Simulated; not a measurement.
A structure of (Ru,Rh) alloy cell RhRu3 (hexagonal close-packed start) off equilibrium:

```
CELL_PARAMETERS angstrom
      0.00003    -4.73399    -4.33178
      0.00044     4.73582    -4.33378
      5.46671    -0.00068     4.33249
ATOMIC_POSITIONS crystal
  Rh 0.58338 0.41667 0.24907
  Ru 0.20453 0.54376 0.99869
  Ru 0.70573 0.04116 0.99688
  Ru 0.33501 0.16534 0.75113
  Ru 0.46576 0.80136 0.50129
  Ru 0.95236 0.28433 0.50303
  Ru 0.08247 0.91419 0.24706
  Ru 0.83775 0.66840 0.75476
  Ru 0.54270 0.20488 0.50213
  Rh 0.16421 0.33179 0.24963
  Ru 0.66708 0.83795 0.24848
  Ru 0.28960 0.95462 0.00135
  Rh 0.41663 0.58269 0.74947
  Ru 0.91674 0.08501 0.75172
  Rh 0.04283 0.71029 0.50060
  Ru 0.79322 0.45756 0.99471
```

The numbers are results of r2SCAN (plane waves to 500 eV, PAW), not measurements. No spin–orbit coupling; the runs are not spin-polarised. Its k-point mesh 6×6×6, Fermi–Dirac width 0.05 eV.

### Question
What forces act on the atoms (eV/Å, in the order given), and what is the pressure?

### Answer
```tsv
atom	Fx	Fy	Fz
Rh1	-0.027	0.016	0.016
Ru2	0.099	-0.248	-0.081
Ru3	0.146	-0.041	-0.009
Ru4	-0.086	0.163	-0.022
Ru5	-0.076	-0.127	0.308
Ru6	-0.155	-0.024	-0.351
Ru7	0.212	0.058	0.006
Ru8	-0.191	0.189	0.057
Ru9	-0.147	0.241	-0.110
Rh10	-0.162	-0.041	-0.005
Ru11	0.074	-0.140	0.216
Ru12	-0.010	0.107	-0.211
Rh13	0.204	-0.175	0.010
Ru14	-0.095	-0.187	-0.009
Rh15	-0.020	0.029	-0.045
Ru16	0.235	0.180	0.231
```

Pressure: -10.11 GPa.
